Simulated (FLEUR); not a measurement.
## Short convergence ladders for HfO₂ (I4mm, 3 atoms in the cell)

```
HfO2
1.0
    0.00000     2.53238     2.53238
    2.53238     0.00000     2.53238
    2.53238     2.53238     0.00000
Hf O
1 2
Direct
  0.00987   0.00987   0.99013
  0.25000   0.25000   0.25000
  0.75000   0.75000   0.75000
```

Base method: PBE, all-electron FLAPW (FLEUR), scalar-relativistic valence.

Base settings: Kmax = 4.4 1/bohr; GmaxXC = 17.6 1/bohr; xcFunctional = pbe; jspins = 1; l_soc = F; mode = hist; fermiSmearingEnergy = 0.00073499 Htr; mesh (inpgen div1-3) = 4 4 4; inpgen gamma flag = true; Gmax = 17.6 1/bohr.

Core times come from one kind of shared machine, to one figure; runs under 30 s give none.

**The k-point mesh**

kpt_gamma is true on the even meshes and false on the odd ones; all of these meshes hold Γ.

The second cell is the first with its lattice scaled by 0.98.

Only quantities that move along the ladder and can be compared are tabulated.

```csv
kpt_div,free energy less the last step's (meV/atom),energy of the compressed cell less the first (meV/atom),largest difference of a force vector from the last step's (eV/Å),gap on the mesh (eV)
2 2 2,166.24,57.98,0.327,3.611
4 4 4,2.90,56.00,0.001,3.800
5 5 5,1.89,53.00,0.002,4.116
7 7 7,-1.20,58.56,0.001,4.005
9 9 9,-0.65,56.08,0.001,3.908
10 10 10,0.27,55.59,0.000,3.799
12 12 12,-0.45,56.03,0.001,3.799
15 15 15,0.00,55.97,0.000,3.835
```

Coarsest kpt_div that holds the forces within 0.005 eV/Å of the last step, with all finer ones: 4 4 4; the step before is off by 0.33 eV/Å.

From 4 4 4 on, both energy columns scatter by up to about 3 meV/atom with no steady trend, while the forces stay put. In a wide-gap insulator this is more likely numerical scatter, as from a basis that changes with the k-points at fixed Kmax, than missing k-points, so these energies single out no mesh as converged.

The gap on the mesh jumps up and down from mesh to mesh; it is no smooth measure of convergence.

**Shifted k-point meshes**

In this ladder: kpt_gamma = false.

Shifted meshes do not hold Γ, so a gap read on them misses any band edge there.

Only quantities that move along the ladder and can be compared are tabulated.

| kpt_div | free energy less the last step's (meV/atom) | gap on the mesh (eV) | core time / last (rough) |
|---|---|---|---|
| 4 4 4 | -2.01 | 4.440 | 0.07 |
| 6 6 6 | -1.13 | 4.109 | 0.2 |
| 8 8 8 | -0.27 | 3.980 | 0.3 |
| 12 12 12 | 0.00 | 3.872 | 1 |

These free energies differ by no more than the scatter seen on the meshes above, so they single out no mesh either.

**The width of Fermi-Dirac smearing**

The mesh stays at the base's, so the ladder's end is converged at best in this setting alone.

Only quantities that move along the ladder and can be compared are tabulated.

| fermiSmearingEnergy | free energy less the last step's (meV/atom) | largest difference of a force vector from the last step's (eV/Å) | gap on the mesh (eV) | core time / last (rough) |
|---|---|---|---|---|
| 0.0367493 Htr | -156.74 | 0.073 | 4.030 | 0.8 |
| 0.0183747 Htr | -5.18 | 0.004 | 3.817 | 0.6 |
| 0.00734986 Htr | 0.00 | 0.000 | 3.800 | 0.8 |
| 0.00367493 Htr | 0.00 | 0.000 | 3.800 | 1 |

Widest fermiSmearingEnergy that holds the gap on the mesh within 0.02 eV of the last step, with all finer ones: 0.0183747 Htr; the step before is off by 0.23 eV.

Widest fermiSmearingEnergy that holds the free energy within 2 meV/atom of the last step, with all finer ones: 0.00734986 Htr; the step before is off by 5.2 meV/atom.

Widest fermiSmearingEnergy that holds the forces within 0.005 eV/Å of the last step, with all finer ones: 0.0183747 Htr; the step before is off by 0.073 eV/Å.

On the base run: the starting cell has typed, rounded lattice constants, without a prior relaxation at this level. Its lattice was rescaled by up to half a per cent. It is the cubic fluorite structure, not HfO₂'s monoclinic ground state, with the Hf atom moved a little off its site on purpose, which lowers the symmetry to I4mm. Spin-orbit coupling is off. Values depend on the basis (sphere radii, cutoffs, local orbitals), which need not be converged.

Left out of this page: 1 run of the series failed or unconverged.
